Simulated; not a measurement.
Input and output of a self-consistent single point for ZnSe (R3m, 2 atoms in the cell) (unnamed code).

Method: LDA (PW92), default PAW files made with PBE (plane waves; the unnamed code).

The change in words: lattice scaled by 0.98. Reference geometry:
```
ZnSe
1.0
    0.00000     2.82083     2.82083
    2.82083     0.00000     2.82083
    2.82083     2.82083     0.00000
Zn Se
1 1
Direct
  0.00512   0.00512   0.00512
  0.25000   0.25000   0.25000
```

Reference input (self-consistent single point, DFT, LDA (PW92), plane waves, default PAW files made with PBE): basis.ecutwfc = 420 eV; kpoints.mp_grid.grid = 8 8 8; hamiltonian.xc = lda; hamiltonian.pseudopotentials = {kind: paw} (the program's default PAW files); scf.occupations.method = fermi_dirac; scf.occupations.width = 0.01 eV. This run's input differs from it in these lines:

Unnamed-code input:
```diff
@@ -2,8 +2,8 @@
   lattice:
-    - [0.000000, 2.820825, 2.820825]
-    - [2.820825, 0.000000, 2.820825]
-    - [2.820825, 2.820825, 0.000000]
+    - [0.000000, 2.764408, 2.764408]
+    - [2.764408, 0.000000, 2.764408]
+    - [2.764408, 2.764408, 0.000000]
   atoms:
-    - { symbol: Zn, position_ang: [0.028868, 0.028868, 0.028868] }
-    - { symbol: Se, position_ang: [1.410413, 1.410413, 1.410413] }
+    - { symbol: Zn, position_ang: [0.028291, 0.028291, 0.028291] }
+    - { symbol: Se, position_ang: [1.382204, 1.382204, 1.382204] }
 basis:
```

The program printed (abridged):

```
SCF iter   1: F=—  HF=-8630.839587 eV  |F-HF|=—  |Δ(HF+E_count)|=         —  Δρ=5.36e-3  dr2=6.54e-3  ethr=1.77e-3  ⟨swp⟩=6.0  Hψ=6205  notcnv=0
all-band conjugate gradients solve this SCF's bands
preconditioner: auto → none
SCF iter   2: F=—  HF=-8630.837559 eV  |F-HF|=—  |Δ(HF+E_count)|=   2.03e-3  Δρ=2.02e-3  dr2=8.54e-4  ethr=2.34e-5  ⟨swp⟩=2.1  Hψ=2498  notcnv=0
SCF iter   3: F=—  HF=-8630.837445 eV  |F-HF|=—  |Δ(HF+E_count)|=   1.14e-4  Δρ=1.48e-3  dr2=4.00e-4  ethr=3.05e-6  ⟨swp⟩=2.0  Hψ=1957  notcnv=0
SCF iter   4: F=—  HF=-8630.837336 eV  |F-HF|=—  |Δ(HF+E_count)|=   1.08e-4  Δρ=2.46e-4  dr2=1.93e-5  ethr=1.43e-6  ⟨swp⟩=2.0  Hψ=1950  notcnv=0
SCF iter   5: F=—  HF=-8630.837328 eV  |F-HF|=—  |Δ(HF+E_count)|=   7.97e-6  Δρ=2.06e-5  dr2=1.87e-7  ethr=6.90e-8  ⟨swp⟩=2.0  Hψ=1708  notcnv=0
SCF iter   6: F=-8630.837328 eV  HF=-8630.837328 eV  |F-HF|=2.71e-8  |Δ(HF+E_count)|=   5.38e-8  Δρ=4.74e-6  dr2=5.54e-9  ethr=3.57e-10  ⟨swp⟩=6.0  Hψ=5501  notcnv=0
SCF 1 converged in 6 iterations: F = -8630.837328 eV  dr2 = 5.54e-9
Free energy (F): -8630.837328 eV
Internal energy: -8630.837328 eV  (E = F + TS)
E sigma→0 (E₀):  -8630.837328 eV
Fermi energy:    8.204932 eV
--- Forces (eV/Å), atoms counted from 1 ---
  atom   1  Zn    -0.21048991    -0.21048991    -0.21048991
  atom   2  Se     0.21048867     0.21048867     0.21048867
--- Stress (GPa, compression-positive) ---
        1.658488       0.834618       0.834618
        0.834618       1.658488       0.834618
        0.834618       0.834618       1.658488
  P = ⅓ Tr σ = 1.6585 GPa (16.585 kbar)
  The stress holds the Pulay correction. Without it, at fixed plane waves, as pw.x and ABINIT print it: P = 1.6065 GPa
```

The run converged in 6 iterations. Against the reference run the free energy drops by 4.6 meV/atom, the pressure goes from -2.53 to 1.66 GPa, the largest force goes from 0.303 to 0.365 eV/Å and the gap on the mesh goes from 1.055 to 1.306 eV.

The starting cell has typed, rounded lattice constants, without a prior relaxation at this level. Its lattice was rescaled by up to half a per cent. One atom was moved a little off its site on purpose. For this run, on top of that: lattice scaled by 0.98. The unnamed code's pressure includes its estimate of the finite-basis (Pulay) stress.
